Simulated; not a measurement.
Start from GaP in the zinc blende structure (space group F-43m, No. 216; a = 5.4390 Å).

Now apply this change: full substitution Ga → In; the structure is relaxed again.

Levels (PAW, earlier PAW set): PBEsol (420 eV, scalar-relativistic without spin-orbit coupling); HSE06+SOC (420 eV, with spin-orbit coupling).

The geometry is relaxed with PBEsol.

- PBEsol valence-band top at Γ: 0.00, 0.00, 0.00 eV
- PBEsol lowest conduction level above the VBM at special points: Γ 0.57 eV; L 1.38 eV; X 1.65 eV

**Question.** Predict the valence-band top at Γ and lowest conduction level above the VBM at special points from HSE06+SOC.

**Answer.** The valence-band top at Γ (three highest Kramers pairs, from the VBM) becomes 0.00, 0.00, -0.12 eV (PBEsol: 0.00, 0.00, 0.00 eV); the lowest conduction level above the VBM at special points goes from Γ 0.57 eV; L 1.38 eV; X 1.65 eV to Γ 1.41 eV; L 2.19 eV; X 2.34 eV. The threefold valence maximum splits by Δso ≈ 0.12 eV.

Single points use the geometry relaxed with PBEsol. Differences between runs with and without spin-orbit coupling are approximate. No phonon test of stability was made.
